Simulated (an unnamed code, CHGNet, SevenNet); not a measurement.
# GeS2 (I-42d, No. 122, 6 atoms in the primitive cell, 12 in the conventional cell that a and c describe; start mp-7582): properties by level of theory

```csv
level (code),lattice parameter a (Å),lattice parameter c (Å)
CHGNet 0.3.0,5.523,9.439
CHGNet-r²SCAN,5.596,9.324
SevenNet-l3i5,5.759,9.170
PBE-D3(BJ) (unnamed code),5.456,9.285
r²SCAN+rVV10 (unnamed code),5.546,9.092
HSE06 (unnamed code),5.729,9.016
```

Caveats: at every level the cell has the start's I-42d symmetry, and no distorted cell was tried, so it can be a saddle point above a distorted one. The unnamed code's density-functional and Hartree–Fock values are scalar-relativistic unless marked +SOC, with PAW data made under PBE.

A start named mp-… is a Materials Project structure, which need not be a measured phase.

The unnamed code is a first-principles code.
